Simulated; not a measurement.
## Worked example: self-consistent single point of the (001) slab of MgTl (cut from a parent of space group no. 221; 6 atoms in the cell)

Level of theory: PBE (plane waves, PAW).

Input as run:

Input:
```yaml
# MgTl
crystal:
  lattice:
    - [3.628000, 0.000000, 0.000000]
    - [0.000000, 3.628000, 0.000000]
    - [0.000000, 0.000000, 25.070000]
  atoms:
    - { symbol: Mg, position_ang: [0.000000, 0.000000, 9.814002] }
    - { symbol: Mg, position_ang: [0.000000, 0.000000, 13.442008] }
    - { symbol: Mg, position_ang: [0.000000, 0.000000, 17.069988] }
    - { symbol: Tl, position_ang: [1.814000, 1.814000, 8.000012] }
    - { symbol: Tl, position_ang: [1.814000, 1.814000, 11.627992] }
    - { symbol: Tl, position_ang: [1.814000, 1.814000, 15.255998] }
kpoints:
  mp_grid:
    grid: [9, 9, 1]
hamiltonian:
  xc: pbe
  pseudopotentials:
    kind: paw
efield:
  axis: 3
  dipole_correction: true
scf:
  occupations:
    method: gaussian
    width: 0.2 eV
output:
  forces: true
  eigenvalues: true
```

Output, abridged:

```
WARN basis.ecutwfc = 420 eV, the default
WARN dft: RAYON_NUM_THREADS=1 ignored (pool sized by the plan → 1); use --threads N
Pseudopotentials: kind: paw
Pseudopotential: Mg, paw, valence charge 10
Pseudopotential: Tl, paw, valence charge 13
Crystal: 6 atoms, lattice volume = 329.981 Å³
Basis set: ecut = 420 eV, 6387 PW (Γ), exchange–correlation on 50×50×360 points (8 copies of the dense FFT grid, shifted against one another)
Bands: 42, of which v1, the nominal top of the filled ones, is band 35 counted from 1 (34 counted from 0)
Symmetry: 8 space group operations
Space group: P4mm (ITA 99), of the structure as read, at distance tolerance 6.9e-5 Å
k-points: 15 of 81
Initial density: superposition of atomic densities (neutral atoms: chi_scale 0, normalization atom), corrected by the library's trained network
Initial wavefunctions: pseudopotential atomic-orbital guess
Eigensolver: davidson
Functional: x = pbe(κ = 0.804, μ = 0.2195149727645171), c = pbe(β = 0.06672455060314922)
SCF iter   1: F=—  HF=-40103.191336 eV  |F-HF|=—  |Δ(HF+E_count)|=         —  Δρ=1.16e-3  dr2=4.37e-2  ethr=1.77e-3  p=0.021 e·Å  D=1.16e-2 V/Å  ΔV_dip=-0.29 eV  dr2_dipole=1.36e-2  V_vac-E_F(+/−)=3.55/3.83 eV  ⟨swp⟩=9.6  Hψ=2943  notcnv=0
all-band conjugate gradients solve this SCF's bands
efield: sawtooth ramp at fractional position 0.9500 (placed from the atoms, in the widest stretch of the axis that holds none …
preconditioner: auto → LDOS
SCF iter   2: F=—  HF=-40103.190667 eV  |F-HF|=—  |Δ(HF+E_count)|=   6.68e-4  Δρ=4.66e-4  dr2=3.62e-3  ethr=6.33e-5  p=0.020 e·Å  D=1.11e-2 V/Å  ΔV_dip=-0.28 eV  dr2_dipole=8.50e-4  V_vac-E_F(+/−)=3.56/3.84 eV  ⟨swp⟩=2.0  Hψ=936  notcnv=0  defer=5
SCF iter   3: F=—  HF=-40103.190661 eV  |F-HF|=—  |Δ(HF+E_count)|=   6.16e-6  Δρ=3.02e-4  dr2=5.55e-4  ethr=5.24e-6  p=0.022 e·Å  D=1.19e-2 V/Å  ΔV_dip=-0.30 eV  dr2_dipole=1.51e-4  V_vac-E_F(+/−)=3.54/3.84 eV  ⟨swp⟩=2.0  Hψ=939  notcnv=0  defer=5
SCF iter   4: F=—  HF=-40103.190542 eV  |F-HF|=—  |Δ(HF+E_count)|=   1.20e-4  Δρ=9.12e-5  dr2=4.21e-5  ethr=8.05e-7  p=0.021 e·Å  D=1.17e-2 V/Å  ΔV_dip=-0.29 eV  dr2_dipole=4.56e-6  V_vac-E_F(+/−)=3.54/3.84 eV  ⟨swp⟩=2.0  Hψ=942  notcnv=0  defer=5
SCF iter   5: F=—  HF=-40103.190406 eV  |F-HF|=—  |Δ(HF+E_count)|=   1.36e-4  Δρ=1.33e-5  dr2=6.85e-7  ethr=6.10e-8  p=0.022 e·Å  D=1.18e-2 V/Å  ΔV_dip=-0.30 eV  dr2_dipole=2.99e-8  V_vac-E_F(+/−)=3.54/3.84 eV  ⟨swp⟩=2.0  Hψ=950  notcnv=0  defer=5
SCF iter   6: F=—  HF=-40103.190406 eV  |F-HF|=—  |Δ(HF+E_count)|=   5.20e-7  Δρ=5.51e-6  dr2=1.90e-7  ethr=1.45e-10  p=0.022 e·Å  D=1.18e-2 V/Å  ΔV_dip=-0.30 eV  dr2_dipole=5.91e-9  V_vac-E_F(+/−)=3.54/3.84 eV  ⟨swp⟩=14.2  Hψ=3257  notcnv=0
SCF iter   7: F=-40103.190406 eV  HF=-40103.190406 eV  |F-HF|=2.36e-9  |Δ(HF+E_count)|=   8.30e-8  Δρ=1.18e-6  dr2=7.36e-9  ethr=1.45e-10  p=0.022 e·Å  D=1.18e-2 V/Å  ΔV_dip=-0.30 eV  dr2_dipole=3.99e-11  V_vac-E_F(+/−)=3.54/3.84 eV  ⟨swp⟩=7.3  [...]
SCF 1 converged in 7 iterations: F = -40103.190406 eV  dr2 = 7.36e-9
SCF converged after 7 iterations
Free energy (F): -40103.190406 eV
Harris-Foulkes:  -40103.190406 eV  (|F-HF|=2.36e-9)
Internal energy: -40103.130399 eV  (E = F + TS)
E sigma→0 (E₀):  -40103.160403 eV
Entropy (-TS):   -0.060007 eV (-10.001 meV/atom)
Fermi energy:    2.009654 eV
Dipole field:    D = 0.011841 V/Å  (p = 0.021593 e·Å, saw-weighted, corrected)
Work function:   Φ+ = 3.5426 eV   Φ− = 3.8395 eV
Levels:          The Fermi level and band energies are counted from a zero that moves with the ramp; work functions are not
--- Per-component energies (eV) ---
  E_band       = -1502.855006
  E_kinetic    = 1226.486146
  E_local      = -51633.913156  (includes V_loc(G=0)·N_el)
  E_nonlocal   = 1237.705725
  E_hartree    = 24555.149211
  E_xc         = -776.995390
  E_vxc        = -536.170662  (∫ρ·V_xc dr)
  E_paw        = -31372.123584  (= ΣΔE_a)
  E_vpaw       = -907.353072  (= ΣTr[D̂ρ^β])
  E_aug_tail   = 0.000095  (compensation charges beyond the density's cutoff)
  E_efield     = 0.000128  (sawtooth field / dipole correction)
  E_vefield    = 0.096914  (∫n·V_field dr)
  E_ewald      = 16660.560425
  E_smearing   = -0.060007  (= −TS)
  E_closure    = -0.000000  (closes the sum)
  Σ components = -40103.190406   (vs F -40103.190406, Δ=0.00e0)
--- Forces (eV/Å), atoms counted from 1 ---
  atom   1  Mg    -0.00000000     0.00000000     0.02889693
  atom   2  Mg    -0.00000000     0.00000000    -0.11200866
  atom   3  Mg     0.00000000     0.00000000    -0.04319541
  atom   4  Tl    -0.00000000     0.00000000    -0.19495525
  atom   5  Tl     0.00000000     0.00000000     0.01081107
  atom   6  Tl     0.00000000     0.00000000     0.31047026
  max |Σ_I F_I| component: 1.89e-5 eV/Å
--- Band table (eV; the first three rows and the last of 15) ---
  k-point 0: bands = ["-74.7771", "-74.6005", "-74.4179", "-41.5564", "-41.5212", "-41.5212", "-41.3543", "-41.3543", "-41.3537", "-41.1795", "-41.1681", "-41.1681", "-9.8022", "-9.7563", "-9.7304", "-9.6044", "-9.5496", "-9.5425", "-9.5425", [...]
  k-point 1: bands = ["-74.7771", "-74.6005", "-74.4179", "-41.5564", "-41.5216", "-41.5211", "-41.3548", "-41.3543", "-41.3537", "-41.1795", "-41.1686", "-41.1681", "-9.7789", "-9.7339", "-9.7112", "-9.5845", "-9.5681", "-9.5405", "-9.5262", [...]
  k-point 2: bands = ["-74.7771", "-74.6005", "-74.4179", "-41.5563", "-41.5226", "-41.5211", "-41.3558", "-41.3542", "-41.3536", "-41.1794", "-41.1696", "-41.1680", "-9.7483", "-9.6976", "-9.6373", "-9.6310", "-9.5387", "-9.5356", "-9.5255", [...]
  k-point 14: bands = ["-74.7769", "-74.6003", "-74.4177", "-41.5559", "-41.5241", "-41.5241", "-41.3575", "-41.3575", "-41.3532", "-41.1789", "-41.1713", "-41.1713", "-9.7907", "-9.7401", "-9.7005", "-9.6984", "-9.5993", "-9.5980", "-9.5559", [...]
```

The run converged in 7 iterations.

The starting cell comes from a database of published, mostly measured structures (it also holds non-ambient and calculated ones), without a prior relaxation at this level. The slab is cut from that crystal, and its faces are unrelaxed. Spin-orbit coupling is off.
